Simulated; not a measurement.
Given:

Host crystal: wurtzite GaN, with a band gap (PBE, scalar-relativistic without spin-orbit coupling).

End structure of NH3 on the 1x1 (10-10) surface of wurtzite GaN (cut with top plane Ga + N), one in a 2x1 cell, started at the site 'hollow Ga-Ga-N-N':

```
CELL_PARAMETERS angstrom
      6.43695     0.00000     0.00000
      0.00000     5.24310     0.00000
      0.00000     0.00000    28.50000
ATOMIC_POSITIONS crystal
  Ga 0.25000 0.02811 0.34683
  Ga 0.75000 0.02811 0.34683
  N  0.25000 0.37330 0.33765
  N  0.75000 0.37330 0.33765
  Ga 0.00000 0.49269 0.36591
  Ga 0.50000 0.49269 0.36591
  N  0.00000 0.86834 0.36879
  N  0.50000 0.86834 0.36879
  Ga 0.00000 0.00004 0.43656
  Ga 0.50000 0.00004 0.43656
  N  0.00000 0.37432 0.43473
  N  0.50000 0.37432 0.43473
  Ga 0.25000 0.49484 0.46645
  Ga 0.75000 0.49484 0.46645
  N  0.25000 0.87236 0.46737
  N  0.75000 0.87236 0.46737
  Ga 0.24998 0.99627 0.53269
  Ga 0.74997 0.99683 0.53284
  N  0.24998 0.37212 0.53188
  N  0.74998 0.37329 0.53216
  Ga 0.00177 0.49922 0.56287
  Ga 0.49819 0.49923 0.56287
  N  0.00056 0.87404 0.56416
  N  0.49938 0.87403 0.56416
  Ga 0.00077 0.99361 0.63132
  Ga 0.49911 0.99358 0.63133
  N  0.00212 0.37151 0.62927
  N  0.49780 0.37146 0.62926
  Ga 0.25001 0.51854 0.65875
  Ga 0.74993 0.52901 0.64936
  N  0.24993 0.87754 0.66247
  N  0.74996 0.87460 0.66079
  N  0.24995 0.30115 0.71945
  H  0.37848 0.32491 0.74000
  H  0.12145 0.32507 0.74000
  H  0.24990 0.10881 0.70451
```

Set-up: 36 atoms, 9.3 Å thick at the start under the adsorbate (thin: gaps and levels are the slab's own); mesh 3x4x1; 0.01 eV smearing; dipole correction on; 16 atoms held, the rest relaxed; no symmetry held; no spin, no spin-orbit, no U. At the end it is bonded to Ga. In D3-corrected PBE it is, or lies within 0.03 eV of, the lowest of the starts that converged.

A negative adsorption energy means that the adsorbate is more stable on the surface than in its reference.

Task: What is the computed change of the step from the bottom to the top vacuum level, against the clean slab (PBE with D3(BJ) dispersion)?

Result: -2.10 eV

Task: What is the computed adsorption energy against NH3(g) (PBE with D3(BJ) dispersion)?

Result: -1.46 eV
